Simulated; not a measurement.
Start of a relaxation of BP 18R (hcchhh) (a stacking that need not occur in nature):

```xyz
36
Lattice="3.2162 0.0000 0.0000 -1.6081 2.7853 0.0000 0.0000 0.0000 47.2690" Properties=species:S:1:pos:R:3 pbc="T T T"
B      0.0000     0.0000     0.0000
P      0.0000     0.0000     1.9695
B      0.0000     3.7138     2.6261
P      0.0000     3.7138     4.5956
B      0.0000     1.8569     5.2521
P      0.0000     1.8569     7.2216
B      0.0000     0.0000     7.8782
P      0.0000     0.0000     9.8477
B      0.0000     1.8569    10.5042
P      0.0000     1.8569    12.4738
B      0.0000     0.0000    13.1303
P      0.0000     0.0000    15.0998
B      0.0000     1.8569    15.7563
P      0.0000     1.8569    17.7259
B      0.0000     0.0000    18.3824
P      0.0000     0.0000    20.3519
B      0.0000     3.7138    21.0084
P      0.0000     3.7138    22.9780
B      0.0000     1.8569    23.6345
P      0.0000     1.8569    25.6040
B      0.0000     3.7138    26.2605
P      0.0000     3.7138    28.2301
B      0.0000     1.8569    28.8866
P      0.0000     1.8569    30.8561
B      0.0000     3.7138    31.5126
P      0.0000     3.7138    33.4822
B      0.0000     1.8569    34.1387
P      0.0000     1.8569    36.1082
B      0.0000     0.0000    36.7647
P      0.0000     0.0000    38.7343
B      0.0000     3.7138    39.3908
P      0.0000     3.7138    41.3603
B      0.0000     0.0000    42.0168
P      0.0000     0.0000    43.9864
B      0.0000     3.7138    44.6429
P      0.0000     3.7138    46.6124
```

All values below come from PBE (plane waves to 420 eV, PAW). Spin–orbit coupling is left out. Its k-point mesh 9×9×1, Fermi–Dirac width 0.01 eV.

Held fixed: nothing of the cell; free forces relaxed under 0.01 eV/Å.

Problem. What does it relax into, and how much energy is released?

Solution. The energy falls by 0.052 eV, and the end has space group R3m, which the start had and the run cannot lower.

```xyz
36
Lattice="3.2051 0.0000 0.0000 -1.6026 2.7757 0.0000 0.0000 0.0000 47.5834" Properties=species:S:1:pos:R:3 pbc="T T T"
B      0.0000     0.0000     0.0105
P      0.0000     0.0000     1.9981
B      0.0000     3.7009     2.6614
P      0.0000     3.7009     4.6277
B      0.0000     1.8505     5.2859
P      0.0000     1.8505     7.2532
B      0.0000     0.0000     7.9136
P      0.0000     0.0000     9.9023
B      0.0000     1.8505    10.5682
P      0.0000     1.8505    12.5539
B      0.0000     0.0000    13.2203
P      0.0000     0.0000    15.2064
B      0.0000     1.8505    15.8717
P      0.0000     1.8505    17.8592
B      0.0000     0.0000    18.5225
P      0.0000     0.0000    20.4889
B      0.0000     3.7009    21.1471
P      0.0000     3.7009    23.1143
B      0.0000     1.8505    23.7747
P      0.0000     1.8505    25.7634
B      0.0000     3.7009    26.4293
P      0.0000     3.7009    28.4150
B      0.0000     1.8505    29.0814
P      0.0000     1.8505    31.0675
B      0.0000     3.7009    31.7328
P      0.0000     3.7009    33.7203
B      0.0000     1.8505    34.3836
P      0.0000     1.8505    36.3500
B      0.0000     0.0000    37.0082
P      0.0000     0.0000    38.9754
B      0.0000     3.7009    39.6358
P      0.0000     3.7009    41.6245
B      0.0000     0.0000    42.2905
P      0.0000     0.0000    44.2761
B      0.0000     3.7009    44.9425
P      0.0000     3.7009    46.9286
```
